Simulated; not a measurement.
BaF2: F interstitial (started 2.16 Å from the nearest host atom)

Take an 18-atom supercell of BaF₂ in the fluorite structure (space group Fm-3m, No. 225; a = 6.1947 Å) at its relaxed geometry as the base.

Perturbation: one F atom is added in an open site, starting 2.16 Å from the nearest host atom, atoms relaxed at fixed cell, starting from a slightly rattled geometry.

Method: r2SCAN (plane waves to 500 eV, PAW, no spin-orbit coupling). Settings: 4×4×4 k-points, 0.01 eV Fermi–Dirac smearing.

```tsv
quantity	base	changed	shift
pressure	0.0 GPa	0.8 GPa	+0.8 GPa
gap of the supercell	7.41 eV	1.00 eV	-6.418 eV
largest displacement of a host atom from its site in the perfect cell	–	0.15 Å	–
final site of the added atom	–	6 Ba at 2.80–3.45 Å (neighbouring F atoms not listed)	–
```

The cell is small, so the values are those of an ordered compound at a high defect concentration; dilute-limit values will differ. The defect cell is spin-polarised and ends with 1.0 μB.

The program is a code for electronic structure.
